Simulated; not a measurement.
AuI (P4₂/ncm, No. 138): properties by level of theory

| level (code) | equilibrium lattice constant a (Å) | lattice parameter c (Å) |
|---|---|---|
| LDA | [?] | [?] |
| PBEsol | 4.206 | [?] |
| PBE-D4 | 4.259 | 13.798 |
| r²SCAN-D4 | 4.310 | 14.134 |
| r²SCAN+rVV10 | 4.250 | 14.135 |

Problem. Some entries are withheld; supply them.

Solution. 
- LDA, equilibrium lattice constant a (Å): 4.097
- LDA, lattice parameter c (Å): 13.927
- PBEsol, lattice parameter c (Å): 14.176

The program's density-functional and Hartree–Fock values are scalar-relativistic unless marked +SOC, with PAW data made under PBE.
